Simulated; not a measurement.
**HgSe: response to strain**

The parent structure is HgSe in the zinc blende structure (space group F-43m, No. 216; a = 6.183 Å). Axes: x, y, z lie along the cube axes.

Strains are applied to the cell and any free atomic positions relax; under biaxial strain the out-of-plane vector relaxes too; under stress the whole cell relaxes.

The values are results of r2SCAN, scalar-relativistic without spin-orbit coupling, not measurements.

Notes on the quantities. energy relative to the base: free energy F; pressure: mean of the normal stresses, compression positive.

| change | energy relative to the base | volume per atom | space group | pressure |
|---|---|---|---|---|
| base | 0 meV/atom | 29.55 Å³ | F-43m (No. 216) | 0.0 GPa |
| biaxial strain +1.77 %, plane normal [001], relaxed out of plane | +2.0 meV/atom | 29.77 Å³ | I-4m2 (No. 119) | -0.4 GPa |
| biaxial strain −0.96 %, plane normal [111], relaxed out of plane | +1.4 meV/atom | 29.25 Å³ | R3m (No. 160) | 0.5 GPa |
| isotropic strain +0.84 % | (withheld) | 30.30 Å³ | F-43m (No. 216) | (withheld) |
| isotropic strain +1.10 % | +4.8 meV/atom | 30.54 Å³ | F-43m (No. 216) | -1.5 GPa |
| uniaxial strain ε_xx = −4.83 % | +13 meV/atom | 28.13 Å³ | I-4m2 (No. 119) | 2.7 GPa |
| uniaxial strain ε_yy = −2.13 % | +2.5 meV/atom | 28.92 Å³ | I-4m2 (No. 119) | 1.1 GPa |
| uniaxial strain ε_zz = +0.62 % | +0.2 meV/atom | 29.74 Å³ | I-4m2 (No. 119) | -0.3 GPa |
| uniaxial stress, 3 GPa tension along z | +26 meV/atom | 29.89 Å³ | I-4m2 (No. 119) | – |
| uniaxial stress, 1 GPa tension along x | +3.8 meV/atom | 29.70 Å³ | I-4m2 (No. 119) | – |

Complete the table.


- isotropic strain +0.84 %, energy relative to the base: +2.8 meV/atom
- isotropic strain +0.84 %, pressure: -1.2 GPa

The mesh was chosen for an insulator and is coarse for the gapless case. Stability under load was not tested beyond the relaxation. The final runs are not spin-polarised.
